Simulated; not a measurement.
Consider the following.

```xyz
4
Lattice="2.5050 0.0000 0.0000 -1.2525 2.1694 0.0000 0.0000 0.0000 6.6578" Properties=species:S:1:pos:R:3 pbc="T T T"
B      0.0000     0.0000     1.6644
N      1.2525     0.7231     1.6644
B      0.0000     0.0000     4.9933
N      0.0000     1.4463     4.9933
```

No spin polarisation.

The values are results of PBE-D3(BJ), no spin-orbit coupling, earlier PAW set, not measurements. k-mesh 15×15×5 (Γ-centred); smearing 0.05 eV (Fermi–Dirac).

Question: Predict the band gap and gap character.

Answer: The band gap is 3.62 eV and the gap character (in this cell's own zone, which can be folded) is indirect, K–Γ (5 % along) → K.

No phonon test of stability was made. The cell was made from BN in the h-BN type structure (space group P6_3/mmc, No. 194; layered, stacked along the Cartesian z axis) by this change: the layers are restacked (two layers a cell, second turned by 180° and shifted by a/√3 the other way, start P6_3/mmc; a/√3 is a third of the long diagonal of a hexagonal layer's cell, and shifts in brackets are in units of the in-plane vectors) and relaxed.
